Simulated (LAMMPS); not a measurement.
Consider a melt made from Mo (bcc), 1024 atoms, at 3760 K and 5 GPa, brought to that temperature within a few picoseconds in molecular dynamics.

Model: classical MD, pair style meam, file library.meam (library.meam-Mo) (LAMMPS).

Q: Predict the state found, the shear viscosity (Green-Kubo), the density.

A: state found: liquid; shear viscosity (Green-Kubo): 3.8 ± 0.5 mPa s; density: 8.368 ± 0.003 g/cm³.

Caution: enthalpy drifts during the constant-pressure average: a transition or slow ageing; fluctuation values are void. Caution: the potential MEAM library.meam-Mo is a first-neighbour MEAM set with a 4 Å cutoff, used here without a parameter file and away from the static properties it was fitted to. Caution: a run this short can hold a crystal over, or a liquid under, the potential's own melting point, which these runs don't give.
